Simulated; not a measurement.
# Band gap of ScSiCN (model structure, started from the AlSiCN type, P3m1, No. 156, 4 atoms in the cell) at several levels of theory

No measured value is used here.

```csv
level (code),value (eV)
LDA,?
PBE,1.94 (indirect)
PBEsol,1.87 (indirect)
r²SCAN,?
HSE06,3.03 (direct)
PBE0,3.73 (direct)
```

Some entries are withheld; supply them.


- LDA, value (eV): 1.81 (indirect)
- r²SCAN, value (eV): 2.26 (indirect)

Computed values are for a static lattice.  HSE06, PBE0: the gap is read on the k mesh of the run alone (9×9×6, against 12×12×8 for the other levels) and can be too large. The label "direct" can also come from this coarser mesh missing a band edge, so it doesn't show that hybrids turn the gap direct. Values are at the PBEsol cell. Cutoffs and k meshes differ between the levels. The program's density-functional and Hartree–Fock values are scalar-relativistic unless marked +SOC, with PAW data made under PBE.

A model structure was made by putting elements into a prototype or built by hand; it is no filed structure, need not be a known phase, and can be a saddle point held by its symmetry.
